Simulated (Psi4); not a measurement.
Psi4 1.11, PBE/def2-tzvp: Cd(F)(Br)(OH2)2 ([OH2]->[Cd](<-[OH2])([F])[Br]), 9 atoms. The geometry is a generated start, not checked to be a minimum at this level.

```json
{
  "task": "gradient",
  "method": "pbe",
  "basis": "def2-tzvp",
  "memory": "7 GB",
  "scf_type": "df (default)",
  "guess": "auto, which took SAD (default)",
  "diis_max_vecs": "10 (default)",
  "scf_initial_accelerator": "adiis (default)",
  "e_convergence": "1e-08 (default)",
  "d_convergence": "1e-08 (default)",
  "effective_core_potentials": "those of the basis set, past Kr",
  "basis functions (reference run)": "205",
  "grid points (reference run)": "1645210"
}
```

```xyz
9

Cd     0.1100    -0.4728     0.6899
F      0.8215     0.7957    -0.6859
Br     1.6705    -2.2798     0.8974
O     -0.8791    -1.2531    -1.3819
H     -0.4338    -2.0623    -1.6711
H     -0.4040    -0.5253    -1.8169
O     -0.2392     1.6878     1.6264
H     -1.0622     2.1291     1.3758
H      0.4163     1.9807     0.9664
```

Yardstick: the run with dft_radial_points = 200, dft_spherical_points = 974, dft_pruning_scheme = none (default), which is not proven converged either. One run each, on a shared machine, so no times are given.

Settings tried, all else as in the reference:
- dft_radial_points = 75 (default), dft_spherical_points = 302 (default)
- dft_radial_points = 99, dft_spherical_points = 590, dft_pruning_scheme = treutler
- dft_radial_points = 75 (default), dft_spherical_points = 434
- dft_radial_points = 35, dft_spherical_points = 110
- dft_radial_points = 25, dft_spherical_points = 50
- dft_radial_points = 75 (default), dft_spherical_points = 302 (default), dft_pruning_scheme = treutler
- dft_radial_points = 50, dft_spherical_points = 194
- dft_radial_points = 150, dft_spherical_points = 770
- dft_radial_points = 99, dft_spherical_points = 590
- dft_radial_points = 75 (default), dft_spherical_points = 302 (default), dft_pruning_scheme = robust

Sort the settings: which keep to the reference within 1.0 meV/atom in energy, 10 meV/Å in forces (largest component), and which don't?

Within it: dft_radial_points = 150, dft_spherical_points = 770; dft_radial_points = 99, dft_spherical_points = 590, dft_pruning_scheme = treutler; dft_radial_points = 99, dft_spherical_points = 590; dft_radial_points = 75 (default), dft_spherical_points = 434; dft_radial_points = 75 (default), dft_spherical_points = 302 (default), dft_pruning_scheme = treutler; dft_radial_points = 75 (default), dft_spherical_points = 302 (default), dft_pruning_scheme = robust; dft_radial_points = 75 (default), dft_spherical_points = 302 (default). Outside: dft_radial_points = 50, dft_spherical_points = 194; dft_radial_points = 35, dft_spherical_points = 110; dft_radial_points = 25, dft_spherical_points = 50.

```
setting                                                                                                grid points  energy against the reference  difference in forces (largest component)
-----------------------------------------------------------------------------------------------------  -----------  ----------------------------  ----------------------------------------
the reference                                                                                              1645210                             —                                         —
dft_radial_points = 150, dft_spherical_points = 770                                                         980197              −0.0046 meV/atom                                 2.8 meV/Å
dft_radial_points = 99, dft_spherical_points = 590, dft_pruning_scheme = treutler                           287194               −0.012 meV/atom                                 3.9 meV/Å
dft_radial_points = 99, dft_spherical_points = 590                                                          498248              −0.0069 meV/atom                                 3.9 meV/Å
dft_radial_points = 75 (default), dft_spherical_points = 434                                                278883               +0.065 meV/atom                                 4.0 meV/Å
dft_radial_points = 75 (default), dft_spherical_points = 302 (default), dft_pruning_scheme = treutler       117071               +0.066 meV/atom                                 4.3 meV/Å
dft_radial_points = 75 (default), dft_spherical_points = 302 (default), dft_pruning_scheme = robust         140303               +0.070 meV/atom                                 4.3 meV/Å
dft_radial_points = 75 (default), dft_spherical_points = 302 (default)                                      194323               +0.070 meV/atom                                 4.3 meV/Å
dft_radial_points = 50, dft_spherical_points = 194                                                           84407                 −3.8 meV/atom                                  58 meV/Å
dft_radial_points = 35, dft_spherical_points = 110                                                           33574                  −34 meV/atom                                 320 meV/Å
dft_radial_points = 25, dft_spherical_points = 50                                                            10950                  −17 meV/atom                                2400 meV/Å
```

Total energies are compared; such shifts often cancel in part in energy differences. The gradients leave out the derivatives of the grid weights. No test of the SCF solution's stability was run. Also tried and not ranked: dft_radial_points = 99, dft_spherical_points = 590, dft_pruning_scheme = robust (same energy as a listed run). The tolerance is a choice made for this comparison.
